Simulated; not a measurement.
Au: energy against volume

Au (fcc, Fm-3m, 16.579 Å³/atom at rest, cube axes along x, y and z) under an equal strain ε along all three axes. LDA in a plane-wave DFT program (PAW, default set), 420 eV, 28×28×28 Γ-centred mesh, Fermi-Dirac smearing 0.10 eV; ions are relaxed within the symmetry of each cell.

Here V stands for volume and E for E less E0.

```csv
volume (Å³/atom),E less E0 (meV/atom),pressure (GPa)
15.604,39.69,13.97
15.844,21.79,10.01
16.086,9.45,6.38
16.331,2.30,3.05
16.579,0.00,0.00
16.829,2.23,-2.78
17.081,8.67,-5.32
17.336,19.04,-7.63
17.594,33.06,-9.73
18.116,?,?
```

Taking the third-order Birch-Murnaghan form, a cubic in V^(-2/3) for E over the 9 complete rows: With u = V^(-2/3) - 0.154, the rows have u = 0.006144, 0.004522, 0.002928, 0.001355, -0.000198, -0.001725, -0.003227, -0.004709, -0.006172. Least squares gives E = 0.036 + 363.5·u + 958789·u² + 5318716·u³. Residuals (row less fit): -0.006, 0.013, -0.004, -0.002, -0.002, -0.005, 0.001, 0.010, -0.006; standard error 0.009 (degrees of freedom: 5). Its minimum lies at u = -0.000190, so V0 = (0.153810)^(-3/2) = 16.58. There d²E/du² = 1912000 and d³E/du³ = 3.191e7, so B0 = (4/9) × 16.58^(-7/3) × 1912000 × 0.160218 = 194 GPa (the last factor turns the table's units into GPa).

Q: What does the fit predict for E at V = 18.116, and how far is the calculated value from it?

A: u = -0.009025, so E = 0.036 + 363.5 × (-0.009025) + 958789 × (-0.009025)² + 5318716 × (-0.009025)³ = 70.940 meV/atom. The calculation gives 70.98 meV/atom, 0.040 meV/atom above the prediction (0.1 % of the range of E in the table). The row lies outside the fitted rows, so this is an extrapolation. From the scatter of the fitted rows alone, a prediction at this place has a standard error of 0.035 meV/atom, so the miss is 1.1 times that.

In a metal these values are sensitive to mesh and smearing; energies are taken to zero smearing, stresses follow the free energy. Other structures, which can take over under pressure, weren't tried. Rows are the converged runs of the series near zero and its far end; series whose fitted rows scatter by over a few per cent of the range, as at a crossing or softening among them, aren't shown in this form.
